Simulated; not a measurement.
Co on the 1x1 (10-10) surface of wurtzite AlN (cut with top plane Al + N), one in a 2x1 cell, energies for each (31.4 Å²). Energies are against an atom of hcp Co, ferromagnetic, without zero-point or thermal terms; each row is named by its start (#2, #3: further inequivalent places of a kind).

Level of theory: PBE (plane waves to 420 eV, PAW).

Model: 33-atom slab, 8.9 Å thick at the start under the adsorbate (thin: gaps and levels are the slab's own), 3x4x1 mesh, Fermi-Dirac 0.01 eV, dipole correction, 16 atoms held, the rest relaxed; each run with such symmetry as its start has; spin-polarised, no spin-orbit, no U, no dispersion correction.

A negative adsorption energy means that the adsorbate is more stable on the surface than in its reference. Starts that drift may end in the same place. Heights count from the host atoms within 0.3 Å of the top one.

| starting site | E_ads (eV) | height (Å) | nearest host atom (Å) | bonded to | change of the vacuum step (eV) | lateral drift (Å) | moment (μB) |
|---|---|---|---|---|---|---|---|
| top N | 2.92 | 1.91 | N 1.92 | Al + N | 0.22 | 0.4 | 3.0 |
| top Al | 2.89 | 1.90 | N 1.90 | Al + N | 0.26 | 1.3 | 3.0 |
| top Al #2 | 2.78 | 1.27 | N 2.10 | Al + 2 N | -0.09 | 0.2 | 1.0 |
| hollow Al-Al-N-N | 2.56 | 1.42 | N 2.09 | 3 Al + 2 N | 0.14 | 0.5 | 3.0 |
| hollow beside Al | 2.45 | 1.54 | N 1.89 | Al + N | -0.13 | 0.8 | 3.0 |
| bridge Al-Al-Al-N (span 3.1 Å) | 2.56 | 1.42 | N 2.09 | 3 Al + 2 N | 0.13 | 0.5 | 3.0 |
